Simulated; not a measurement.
metastable tetragonal ZrO2: the defect W interstitial

Calculation: PBE, PAW (plane waves to 420 eV). A supercell of 96 sites (2×2×2 repeats of a cell of 12 atoms) was used; the energies come from a 2×2×2 shifted sampling of its zone. Site at the start: void with 4O nearest. Charged cells carry a point-charge image correction with potential alignment at far atoms. Dielectric constants: PBE linear response of the host. These values are not converged in cell size to better than tenths of an eV.  Spin–orbit coupling is left out, which matters for these heavy elements. Each state is the lowest found from its start.

Formation energies E_f are given with the Fermi level at the valence-band maximum. Chemical conditions: Zr-rich (Δμ(W) = -0.22 eV, bounded by ZrW2 (Fd-3m); only phases computed here count, gases as isolated molecules at 0 K). Reference phases: W: bcc W.

The name describes the start; the neighbours show where the atoms ended. The two +2 states differ in site as well as in spin (W with four or six O neighbours), so the energy between them isn't a pure spin splitting.

Charges with a result: +2, +1, 0, −1. Others weren't obtained, and one of them could lie lower, also by skipping a charge.

| charge | moment (μB) | largest move off a lattice site (Å) | neighbours of the last W atom of the defect at the end (Å) | image correction with alignment (eV) | E_f, Zr-rich (eV) | above the lowest spin state (eV) |
|---|---|---|---|---|---|---|
| +2 | not spin-polarised | 0.19 | O 2.10, O 2.10, O 2.10, O 2.10 | 0.75 | -0.54 | 0.00 |
| +2 | 2.0 | 0.63 | O 2.07, O 2.07, O 2.10, O 2.10, O 2.11, O 2.11 | 0.67 | 0.47 | 1.01 |
| +1 | 1.0 | 0.44 | O 2.09, O 2.09, O 2.11, O 2.11, O 2.16, O 2.16, Zr 2.63 | 0.34 | 3.09 | 0.00 |
| +1 | 1.0 | 0.44 | O 2.09, O 2.09, O 2.11, O 2.11, O 2.16, O 2.16, Zr 2.63 | 0.34 | 3.09 | 0.00 |
| 0 | 0.0 | 0.51 | O 2.08, O 2.08, O 2.14, O 2.14, O 2.20, O 2.20, Zr 2.55 | 0.00 | 6.40 | 0.00 |
| 0 | not spin-polarised | 0.51 | O 2.08, O 2.08, O 2.14, O 2.14, O 2.20, O 2.20, Zr 2.55 | 0.00 | 6.40 | 0.00 |
| −1† | 1.0 | 0.53 | O 2.08, O 2.08, O 2.14, O 2.14, O 2.20, O 2.20, Zr 2.56 | -0.34 | – | 0.00 |
| −1† | 1.0 | 0.53 | O 2.08, O 2.08, O 2.14, O 2.14, O 2.20, O 2.20, Zr 2.56 | -0.34 | – | 0.00 |

† Not settled in this cell, so no level is given: charge −1: carriers not clearly localised, level within 0.1 eV of a band edge or past it.

Starting moments that weren't kept: charge +2 began with 4 μB and ended with 2.0; charge +1 began with 5 μB and ended with 1.0; charge 0 began with 4 μB and ended with 0.0; charge −1 began with 3 μB and ended with 1.0.

Transition levels above the valence-band maximum: ε(+2/+1) = 3.63 eV; ε(+1/0) = 3.31 eV. The first lies above the second, so charge +1 is never the lowest at any Fermi level, and neither is a thermodynamic level: on these energies the defect goes straight from +2 to 0.

Flagged in the runs: a doubtful potential alignment, a host whose relaxation on this sampling wasn't shown to rest, a strain field that reaches the edge of the cell.
